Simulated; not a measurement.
End structure of H on the 1x1 (111) surface of ceria (cut with top plane O), one in a 2x2 cell, started at the site 'top Ce':

```xyz
37
Lattice="7.7280 0.0000 0.0000 -3.8640 6.6926 0.0000 0.0000 0.0000 27.0000" Properties=species:S:1:pos:R:3 pbc="T T T"
O      0.0000     0.0000     9.6030
O     -1.9320     3.3463     9.6030
O      3.8640     0.0000     9.6030
O      1.9320     3.3463     9.6030
Ce     0.0000     2.2309    10.3698
Ce    -1.9320     5.5772    10.3698
Ce     3.8640     2.2309    10.3698
Ce     1.9320     5.5772    10.3698
O      1.9320     1.1154    11.1624
O      0.0000     4.4617    11.1624
O      5.7960     1.1154    11.1624
O      3.8640     4.4617    11.1624
O      0.0000     2.2309    12.6985
O     -1.9320     5.5772    12.6985
O      3.8640     2.2309    12.6985
O      1.9320     5.5772    12.6985
Ce     1.9319     1.1153    13.4998
Ce     0.0000     4.4617    13.4994
Ce     5.7961     1.1153    13.4998
Ce     3.8640     4.4619    13.4998
O      0.0000     0.0000    14.3011
O     -1.9319     3.3464    14.3008
O      3.8640    -0.0001    14.3008
O      1.9319     3.3464    14.3008
O      1.9326     1.1158    15.8373
O      0.0000     4.4617    15.8366
O      5.7953     1.1158    15.8373
O      3.8640     4.4610    15.8373
Ce     0.0000     0.0000    16.6321
Ce    -1.9323     3.3461    16.6286
Ce     3.8640     0.0003    16.6286
Ce     1.9323     3.3461    16.6286
O      0.0000     2.2330    17.3963
O     -1.9301     5.5761    17.3963
O      3.8640     2.2309    17.3974
O      1.9301     5.5761    17.3963
H      0.0000     0.0000    19.5859
```

Set-up: 37 atoms, 7.8 Å thick at the start under the adsorbate (thin: gaps and levels are the slab's own); mesh 3x3x1; 0.01 eV smearing; dipole correction on; single point; on the structure that PBE left under its start's symmetry; spin-polarised, ending with about 1.0 μB a cell; orders that need a larger cell were not tried, no spin-orbit, no U, no dispersion correction. The program's check for a lower electronic state was not made.

A negative adsorption energy means that the adsorbate is more stable on the surface than in its reference.

**Question.** Predict the adsorption energy against ½ H2(g) at the same level from the program with HSE06, at the PBE geometry and the start's symmetry.

**Answer.** 2.25 eV

**Question.** What is the computed gap of the slab on its k-mesh (HSE06, at the PBE geometry and the start's symmetry)?

**Answer.** 3.41 eV

**Question.** Estimate the change of the step from the bottom to the top vacuum level, against the clean slab that HSE06, at the PBE geometry and the start's symmetry returns for this input.

**Answer.** -0.087 eV

**Question.** What highest filled level below the top vacuum level does HSE06, at the PBE geometry and the start's symmetry give?

**Answer.** 7.16 eV
